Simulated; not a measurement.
Model: Si(100) 2x1 dimer surface, one row of 4 dimers, 5 layers, bottom layer H-capped and fixed, every top atom capped by H; cell 7.7 x 15.3 Å; two neighbouring H replaced by NH2; about 5 Å thick over the host's atoms, 24 atoms held; the lower dihydride is canted and the layers over it are shifted sideways by a few tenths of an Å, alike in all states. The numbers are results of PBE-D3(BJ) (plane waves to 420 eV, PAW), not measurements. k mesh 2 x 1 x 1. The slab states were run without spin polarisation. Results hold for this slab, coverage and mesh. Energies are static: no zero-point or thermal part. Each state was relaxed from one prepared geometry.

End state of this step: NH3 attacks the fragment of TMA (once exchanged) and alkane forms. Atoms near the product:

| atom | x (Å) | y (Å) | z (Å) |
|---|---|---|---|
| Si(1) | 1.671 | 4.487 | 7.592 |
| Si(3) | 4.076 | 4.484 | 7.596 |
| H(30) | 1.137 | 4.471 | 8.998 |
| H(31) | 4.609 | 4.468 | 9.003 |
| Si(34) | 4.109 | 8.303 | 7.659 |
| N(62) | 4.853 | 8.312 | 9.235 |
| H(64) | 5.486 | 7.529 | 9.393 |
| N(65) | 0.996 | 8.414 | 9.255 |
| H(66) | 1.180 | 7.628 | 9.878 |
| Al(a0) | 4.696 | 9.616 | 10.494 |
| C(a1) | 2.671 | 6.217 | 11.526 |
| H(a2) | 1.709 | 5.698 | 11.445 |
| H(a3) | 3.166 | 6.233 | 10.549 |
| H(a4) | 3.304 | 5.681 | 12.242 |
| C(a5) | 6.268 | 10.232 | 11.477 |
| H(a6) | 5.996 | 10.899 | 12.307 |
| H(a7) | 6.848 | 9.398 | 11.900 |
| H(a8) | 6.952 | 10.786 | 10.816 |
| N(b0) | 3.047 | 10.212 | 10.758 |
| H(b1) | 2.518 | 7.245 | 11.875 |
| H(b2) | 2.798 | 11.054 | 11.266 |
| H(b3) | 2.223 | 9.793 | 10.319 |

**Question.** What energy does it take to move CH4 into the gas, one a cell, with the surface relaxed behind it, and what are its closest contacts before it leaves?

**Answer.** 0.17 eV. Its closest contacts to the rest of the cell: H(b1)...H(66) 2.43 Å, H(a3)...H(66) 2.52 Å, H(a2)...H(66) 2.54 Å.

Here TMA is trimethylaluminium monomer, Al(CH3)3.
